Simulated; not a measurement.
Band offset of MgO/ZnO (10-10) on GaN by the potential line-up, from a (10-10) superlattice of 4 layers of MgO and 6 of ZnO (both in the wurtzite type), in-plane lattice that of GaN; the cell holds Mg8O20Zn12 (MgO held in this type, which need not be the stable form). Offsets are the edge of ZnO less that of MgO.

Values marked by level come from PBE (plane waves to 420 eV, PAW); HSE06 (plane waves to 420 eV, PAW). Geometries and values that name no level are of the first. Spin–orbit coupling is left out; PBE gaps are too small against experiment. Its k-point mesh 7×5×1, Fermi–Dirac width 0.01 eV. HSE06 ran on meshes of its own (6×4×4); its edges and gaps are taken over the mesh and over extra points off it, mostly where PBE has its edges.

```
quantity (eV)                                          MgO    ZnO
---------------------------------------------------  -----  -----
valence edge over the bulk's mean potential (HSE06)  1.055  1.981
conduction edge over the same (HSE06)                6.191  4.402
```

In the superlattice the mean electrostatic potential energy in ZnO lies +0.308 eV against that in MgO (PBE).

Task: Work out the offsets and the type of alignment.

Result: Valence: 1.981 − (1.055) + (+0.308) = +1.23 eV. Conduction: 4.402 − (6.191) + (+0.308) = -1.48 eV. The junction is type I (straddling).
